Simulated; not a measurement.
Consider a 20-atom cell of (Sr,Pb)ZrO3 started in the perovskite structure, site fractions Sr 0.500, Pb 0.500, short-range order -1.00 among the nearest mixed sites of the first mixed sublattice (0 is random, a negative value favours unlike neighbours), space group Pm at the end. Its start:

```
CELL_PARAMETERS angstrom
      4.14431     4.16205    -0.00220
     -4.18192     4.19938    -0.00300
      0.00082    -0.00505     8.32347
ATOMIC_POSITIONS crystal
  Pb 0.99278 0.01412 0.00147
  Sr 0.00641 0.03826 0.50187
  Sr 0.50372 0.46994 0.00178
  Pb 0.49045 0.50886 0.50148
  Zr 0.49952 0.99620 0.25337
  Zr 0.49932 0.99664 0.75092
  Zr 0.99747 0.51000 0.25190
  Zr 0.99760 0.51032 0.75267
  O  0.43497 0.02943 0.00249
  O  0.57469 0.98833 0.50238
  O  0.06972 0.48763 0.00255
  O  0.93030 0.47941 0.50239
  O  0.20409 0.79315 0.28707
  O  0.20563 0.79242 0.71720
  O  0.78513 0.21331 0.21893
  O  0.78195 0.21724 0.78690
  O  0.28431 0.28609 0.29339
  O  0.28214 0.28496 0.71166
  O  0.70309 0.70656 0.21335
  O  0.70599 0.71025 0.79280
```

Method: PBE (plane waves to 420 eV, PAW). Scalar-relativistic, without spin–orbit coupling; with elements this heavy it can move edges by tenths of an eV. Its k-point mesh 4×4×3, Fermi–Dirac width 0.01 eV.

Predict the alloy's volume, bond lengths and gap.


* **volume per atom**: 14.30 Å³
* **O–Zr bonds (within 1.22 times the sum of covalent radii)**: 2.119 Å on average, from 2.084 to 2.158 (24)
* **Pb–Zr bonds (within 1.22 times the sum of covalent radii)**: 3.596 Å on average, from 3.556 to 3.633 (16)
* **O–Sr bonds (within 1.22 times the sum of covalent radii)**: 2.722 Å on average, from 2.542 to 2.951 (16)
* **Sr–Zr bonds (within 1.22 times the sum of covalent radii)**: 3.600 Å on average, from 3.472 to 3.739 (16)
* **check of the structure type**: not passed: over a tenth of the atoms count other neighbours than the ideal type within 1.2 times their shortest bond (scaled by covalent radii), so no mixing enthalpy is given
* **PBE gap over the mesh and listed points off it**: 3.35 eV
